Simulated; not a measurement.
**bcc W (0 0 1) on tetragonal HfO2 (0 0 1), 1 Mg on Hf sites of the substrate and one O taken out at each interface (film strained to the substrate, started from cuts of the bulks and a machine-learned relaxation; slabs Mg2Hf22O38 and W30, which can lie off the formulas)**

A periodic stack without vacuum, bcc W (0 0 1) on tetragonal HfO2 (0 0 1), 1 Mg on Hf sites of the substrate and one O taken out at each interface (film strained to the substrate, started from cuts of the bulks and a machine-learned relaxation; slabs Mg2Hf22O38 and W30, which can lie off the formulas): substrate slab Mg2Hf22O38, film W30, surface cells [[0, 2], [-2, 0]] and [[-2, 1], [-1, -2]], film strained by +1.2 and +1.2 %, outermost planes Hf/Hf and W/W as cut, which need not be the usual terminations and can put a slab off its formula.

The start was prepared with a machine-learned potential, and the result is one local minimum, with the in-plane cell held and forces under 0.04 eV/Å; the film can end far from its bulk form.

Level of theory: PBE (plane waves to 420 eV, PAW). Spin–orbit coupling is left out; the runs are not spin-polarised. Its k-point mesh 4×4×1, Fermi–Dirac width 0.05 eV.

interface area: 52.0 Å²
period: 25.19 Å
heights between the nearest atoms of the two slabs at the two interfaces: 1.86 and 1.73 Å
Hf–W contacts across the interfaces within 1.22 times the sum of covalent radii: 30, mean 3.21 Å
Mg–W contacts across the interfaces within 1.22 times the sum of covalent radii: 10, mean 3.14 Å
O–W contacts across the interfaces within 1.22 times the sum of covalent radii: 2, mean 2.25 Å

```xyz
92
Lattice="7.2078 0.0003 -0.1452 0.0000 7.2087 0.0295 0.6632 -0.1866 25.1778" Properties=species:S:1:pos:R:3 pbc="T T T"
Mg     1.7162     1.1050     0.8884
Hf     5.8654     0.7269     1.0265
Hf     2.8633     5.3079     0.6820
Hf     6.9747     4.0180     0.5076
Hf     7.5057     2.8110     3.5518
Hf     4.2005     2.8500     3.2342
Hf     7.7928    -1.0176     3.1023
Hf     3.8494    -0.6600     3.6091
O      7.4788     1.0054     2.4794
O      4.3382     0.9820     2.3946
O      8.1317     4.3446     2.3068
O      3.8332     4.7172     2.5368
O      5.9487     2.9396     2.0203
O      2.3092    -0.4995     2.1217
O      6.9293    -1.0312     0.9437
Hf     2.3605     1.4295     5.9222
Hf     5.7415     1.6535     6.3072
Hf     2.1364     5.2656     6.3719
Hf     5.9468     5.0562     5.8386
Hf     7.0191     3.4643     8.9640
Hf     3.6280     3.2538     8.5872
Hf     7.2580    -0.3613     8.5020
Hf     3.4524    -0.1409     9.0429
O      7.5529     1.6831     5.3558
O      4.2062     1.0401     5.0233
O      7.7943     4.6760     4.8977
O      3.9403     5.2662     5.3962
O      6.9361     1.6388     8.1056
O      3.9502     1.3726     7.6509
O      7.5556     4.9657     7.5693
O      3.3428     5.2564     8.1882
O      2.3255     2.5106     4.0072
O      5.6346     3.1803     4.6380
O      2.0091    -0.4350     4.6988
O      5.8946    -1.0395     3.8933
O      2.4609     3.2630     6.7804
O      5.4450     3.5455     7.2667
O      1.8433    -0.0702     7.3257
O      6.0488    -0.3515     6.7156
Hf     1.8822     1.9975    11.3291
Hf     5.1636     2.3517    11.6298
Hf     1.6255     5.7390    11.7274
Hf     5.5443     5.7171    11.3403
Mg     5.8182     4.6690    14.3213
Hf     2.7757     3.4432    14.2495
Hf     7.1576     0.3462    13.8436
Hf     3.8451     0.3470    14.2744
O      7.0624     2.3001    10.8935
O      3.7377     1.7448    10.2709
O      7.3547     5.3040    10.2210
O      3.5269     6.0152    11.0016
O      3.4619     1.9429    12.8958
O      7.1153     5.6915    12.8530
O      3.1713     5.5455    14.1400
O      1.8125     3.1997     9.5271
O      5.1777     3.8406     9.9328
O      1.5935     0.1920     9.9673
O      5.4666    -0.3547     9.4989
O      1.9158     3.8198    12.3036
O      5.0550     4.1262    12.5386
O      1.5222     0.3796    12.5850
O      5.4894     0.4022    12.4483
W      5.5103     4.6554    17.6646
W     -0.2647     1.7489    17.8392
W      2.6815     3.2199    17.7327
W      4.0355     7.5438    17.7198
W      1.1643     6.0675    17.7710
W      4.8538     2.5044    16.1877
W      6.1149     6.8476    16.2823
W      1.8390     1.1600    16.2449
W      3.2746     5.4396    16.2698
W      0.5488     3.6387    16.2991
W      5.5708     4.6297    20.8298
W      7.0187     1.7504    20.7927
W      2.6917     3.1957    20.8984
W      4.1326     7.5158    20.8845
W      1.2383     6.0726    20.9508
W      4.8262     2.4913    19.3077
W      6.2572     6.7928    19.3221
W      1.9432     1.0198    19.3592
W      3.3700     5.3662    19.3495
W      0.5080     3.9223    19.3822
W      5.5566     4.6202    23.8780
W      7.1001     1.7358    23.8004
W      2.7315     3.0839    24.0170
W      4.2882     7.4710    23.9810
W      1.2346     6.0814    24.0956
W      4.8759     2.4643    22.4407
W      6.3321     6.7971    22.4486
W      2.0303     0.9999    22.5194
W      3.4231     5.3487    22.5384
W      0.5608     3.9255    22.5572
```
